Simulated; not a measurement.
Consider SrCl$_{2}$ in the fluorite structure (space group Fm-3m, No. 225; a = 6.9078 Å). Axes: x, y, z lie along the cube axes.

The change: uniaxial strain ε_zz = +1.50 %, all other strain components held at zero, atoms relaxed at fixed cell.

Calculations: PBEsol (plane waves to 420 eV, PAW, scalar-relativistic without spin-orbit coupling).

Task: Give the band edges at the high-symmetry points of the new zone, measured from its valence-band maximum.

Result: 
```tsv
point	valence edge (eV)	conduction edge (eV)
Γ	-0.34	5.16
X	0.00	5.32
P	-0.10	6.04
N	-1.11	6.59
M	-0.09	5.32
S	-0.22	5.82
S₀	-0.22	5.82
R	-0.14	6.10
G	-0.14	6.10
```

The gap is 5.16 eV, indirect, X → Γ.

No phonon test of stability was made. Labels are those of the standard path for the cell's own space group.

The program is a first-principles code.
